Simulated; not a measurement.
Defect calculation: Sc_B+V_N in zinc-blende BN

Computed with PBE, PAW (plane waves to 420 eV). Cell: 64 sites, 2×2×2 repeats of a cell of 8 atoms; final energies on a 2×2×2 shifted mesh. Sites at the start: the B site; N 1.57 Å away. Energies of charged states are corrected for periodic images (point charge plus alignment at distant sites). Dielectric constants: PBE linear response of the host. Host gap at this level: 4.46 eV. Finite-size and sampling errors can reach tenths of an eV here. PBE underestimates the host's gap, which shifts levels and can delocalise carriers. Spin–orbit coupling is left out. Each state is the lowest found from its start.

The name describes the start; the neighbours show where the atoms ended.

Charges with a result: +2, +1, 0, −1. Others weren't obtained, and one of them could lie lower, also by skipping a charge.

```json
[
 {"charge": "+2", "moment (μB)": "1.0", "largest move off a lattice site (Å)": "0.52", "neighbours of the last Sc atom of the defect at the end (Å)": "N 1.97, N 1.97, N 1.97, B 2.45, B 2.45, B 2.45", "image correction with alignment (eV)": "1.61", "above the lowest spin state (eV)": "0.00"},
 {"charge": "+1", "moment (μB)": "not spin-polarised", "largest move off a lattice site (Å)": "0.44", "neighbours of the last Sc atom of the defect at the end (Å)": "N 1.95, N 1.95, N 1.95, B 2.38, B 2.39, B 2.39", "image correction with alignment (eV)": "0.53", "above the lowest spin state (eV)": "0.00"},
 {"charge": "0", "moment (μB)": "1.0", "largest move off a lattice site (Å)": "0.54", "neighbours of the last Sc atom of the defect at the end (Å)": "N 1.95, N 1.95, N 2.07, B 2.22, B 2.34, B 2.34", "image correction with alignment (eV)": "0.00", "above the lowest spin state (eV)": "0.00"},
 {"charge": "−1", "moment (μB)": "not spin-polarised", "largest move off a lattice site (Å)": "0.64", "neighbours of the last Sc atom of the defect at the end (Å)": "N 1.97, N 1.97, B 2.09, N 2.16, B 2.29, B 2.29", "image correction with alignment (eV)": "0.13", "above the lowest spin state (eV)": "0.00"},
 {"charge": "−1", "moment (μB)": "2.0", "largest move off a lattice site (Å)": "0.57", "neighbours of the last Sc atom of the defect at the end (Å)": "N 1.99, N 2.00, N 2.08, B 2.17, B 2.27, B 2.27", "image correction with alignment (eV)": "0.11", "above the lowest spin state (eV)": "0.15"}
]
```

Transition levels above the valence-band maximum: ε(+2/+1) = 0.31 eV; ε(+1/0) = 2.62 eV; ε(0/−1) = 3.62 eV. On the lower envelope of the bound states, inside the gap: (+2/+1) at 0.31 eV; (+1/0) at 2.62 eV; (0/−1) at 3.62 eV.

Flagged in the runs: a doubtful potential alignment, a strain field that reaches the edge of the cell.

All states together cost roughly 50 core-minutes.
